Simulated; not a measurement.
A structure of (Si,Sn) alloy cell Sn17Si10 (diamond start) off equilibrium:

```
CELL_PARAMETERS angstrom
     -0.57904     9.28313     8.43499
      9.54569    -0.62955     8.50293
      8.95516     8.81078    -0.07346
ATOMIC_POSITIONS crystal
  Sn 0.02565 0.05166 0.96015
  Si 0.05418 0.95959 0.34915
  Sn 0.01251 0.94809 0.68075
  Sn 0.86945 0.28959 0.05434
  Sn 0.00312 0.25812 0.37790
  Sn 0.99392 0.38302 0.61390
  Sn 0.99733 0.62297 0.03487
  Si 0.98492 0.70777 0.33184
  Si 0.01427 0.65622 0.67477
  Si 0.36470 0.00950 0.99758
  Si 0.36085 0.00145 0.34158
  Sn 0.37265 0.98341 0.66004
  Si 0.35119 0.33902 0.99262
  Sn 0.28722 0.27993 0.41080
  Si 0.29812 0.34545 0.72081
  Si 0.31297 0.70195 0.99010
  Si 0.29910 0.68456 0.34716
  Si 0.31832 0.66116 0.69474
  Sn 0.70857 0.95684 0.97604
  Sn 0.70499 0.00261 0.30027
  Sn 0.72571 0.00520 0.69773
  Sn 0.64869 0.29820 0.95816
  Sn 0.57028 0.26629 0.43339
  Sn 0.62651 0.41139 0.58138
  Sn 0.65211 0.63144 0.03435
  Sn 0.66179 0.65389 0.36042
  Sn 0.65624 0.67604 0.66553
  Sn 0.12773 0.09567 0.09473
  Si 0.14081 0.03337 0.42356
  Sn 0.11982 0.11330 0.68305
  Sn 0.10239 0.34898 0.06886
  Sn 0.06762 0.48573 0.31365
  Sn 0.05303 0.41287 0.79633
  Sn 0.07425 0.79007 0.06769
  Si 0.08179 0.74218 0.43588
  Si 0.09826 0.71153 0.77074
  Sn 0.45372 0.09944 0.07939
  Si 0.46322 0.07457 0.40300
  Sn 0.44168 0.11823 0.74151
  Sn 0.33076 0.46389 0.12281
  Sn 0.34661 0.44614 0.46820
  Si 0.39476 0.44388 0.76040
  Sn 0.40704 0.77054 0.08724
  Sn 0.40263 0.75930 0.43285
  Si 0.40905 0.74282 0.76171
  Si 0.78594 0.07958 0.03960
  Sn 0.82355 0.08862 0.39369
  Sn 0.82770 0.20826 0.66423
  Sn 0.57387 0.39658 0.15877
  Sn 0.80807 0.38356 0.26241
  Si 0.74112 0.44016 0.70623
  Si 0.75829 0.71007 0.10677
  Si 0.76517 0.76171 0.40768
  Sn 0.77578 0.74360 0.75865
```

Computed with PBE (plane waves to 420 eV, PAW). No spin–orbit coupling. Its k-point mesh 2×2×2 shifted by 0.5, 0.5, 0.5, Fermi–Dirac width 0.01 eV.

Task: What forces act on the atoms (eV/Å, in the order given), and what is the pressure?

Result: 
```
atom      Fx      Fy      Fz
----  ------  ------  ------
Sn1    0.003  -0.016  -0.001
Si2    0.014  -0.023   0.034
Sn3    0.019  -0.001   0.024
Sn4    0.033   0.007  -0.052
Sn5    0.007  -0.023  -0.029
Sn6   -0.001  -0.035  -0.001
Sn7   -0.023  -0.008  -0.012
Si8   -0.019   0.019   0.034
Si9   -0.002  -0.009   0.029
Si10   0.025  -0.016  -0.017
Si11   0.026  -0.022  -0.003
Sn12   0.033   0.016   0.015
Si13  -0.016   0.019   0.025
Sn14  -0.031   0.017  -0.025
Si15   0.035   0.025  -0.024
Si16  -0.005   0.022   0.018
Si17  -0.001   0.002   0.026
Si18   0.002   0.015  -0.012
Sn19  -0.022   0.062   0.010
Sn20   0.034   0.050   0.046
Sn21   0.023   0.081   0.023
Sn22   0.021   0.019  -0.014
Sn23   0.047   0.102   0.078
Sn24   0.023  -0.027   0.027
Sn25  -0.020   0.015  -0.018
Sn26  -0.009  -0.002  -0.041
Sn27  -0.012   0.005   0.007
Sn28  -0.016  -0.007  -0.027
Si29  -0.028  -0.002   0.039
Sn30   0.025  -0.020  -0.010
Sn31  -0.008  -0.016  -0.004
Sn32   0.007   0.031  -0.016
Sn33  -0.004  -0.011   0.060
Sn34   0.026   0.028   0.013
Si35  -0.024  -0.029  -0.023
Si36   0.021  -0.017  -0.003
Sn37   0.010  -0.005  -0.039
Si38  -0.034  -0.079  -0.054
Sn39  -0.018  -0.039  -0.034
Sn40   0.004   0.022  -0.012
Sn41   0.001  -0.059   0.008
Si42   0.013  -0.003  -0.014
Sn43  -0.014   0.026   0.017
Sn44  -0.012   0.000   0.034
Si45  -0.003  -0.018  -0.016
Si46  -0.045  -0.041  -0.028
Sn47  -0.026  -0.036   0.009
Sn48  -0.030   0.022   0.005
Sn49   0.005   0.007   0.014
Sn50  -0.062  -0.025   0.049
Si51  -0.012   0.012  -0.038
Si52   0.025  -0.018  -0.012
Si53   0.038  -0.028  -0.026
Sn54  -0.016   0.011  -0.041
```

Pressure: 0.01 GPa.
